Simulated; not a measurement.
Hops of point defects in zinc-blende BN, each between low-lying sites of its defect (row 4 ends 0.01 eV above its start in PBE): PBE bands (plane waves to 420 eV, PAW, climbing-image NEB) beside the CHGNet universal potential on its own band (it has no charge state). A CHGNet barrier of 0.00 means that no image of its band lies above the start: the potential gives no barrier there. Static nuclei, no finite-size correction. The rows are a random draw from the bands that converged and passed our checks of state and shape. Saddle orders were checked for a part of the study's bands only and are not shown. Vacancies start on their lattice site; split forms were not set up. Charge states are imposed.

```csv
Row,Defect,Route,Hop (Å),Cell and PBE mesh,CHGNet k-points,PBE barrier x (eV),CHGNet barrier y (eV)
1,"N vacancy, charge +1",a nearby N jumps into the vacancy,2.53,"64 sites, 2×2×2 shifted",none,7.34,2.83
2,"S-vacancy pair (S on N, N vacant), charge 0",S changes places with the vacancy (S-vacancy distance between ideal sites 2.56 Å throughout),2.22,"64 sites, 2×2×2 shifted",none,4.55,1.57
3,"interstitial B, charge +3",B moves farthest,2.56,"64 sites, 2×2×2 shifted",none,2.53,0.00
4,"Al-vacancy pair (Al on B, B vacant), charge -3",a nearby B jumps into the vacancy (Al-vacancy distance between ideal sites 2.56 → 4.44 Å),2.44,"64 sites, 2×2×2 shifted",none,2.95,2.07
5,"B vacancy, charge -3",a nearby B jumps into the vacancy,2.47,"64 sites, 2×2×2 shifted",none,3.53,2.45
6,"Si-vacancy pair (Si on B, B vacant), charge -2",a nearby B jumps into the vacancy (Si-vacancy distance between ideal sites 2.56 Å throughout),2.57,"64 sites, 2×2×2 shifted",none,3.69,?
```

### Question
Fit a straight line y = a x + b to rows 1 to 5, predict row 6, and compare with the computed value.

### Answer
Means: x̄ = 4.180, ȳ = 1.784 eV. Sums: Sxx = 14.780, Sxy = 5.385 eV². So a = Sxy/Sxx = 0.364 and b = ȳ − a x̄ = 0.262 eV, with a scatter of 0.98 eV about the line. Row 6: 0.364 × 3.69 + 0.262 ≈ 1.61 eV. The computed CHGNet value is 2.34 eV, +0.73 eV from the line, within the scatter. The line only summarises these rows of one host.
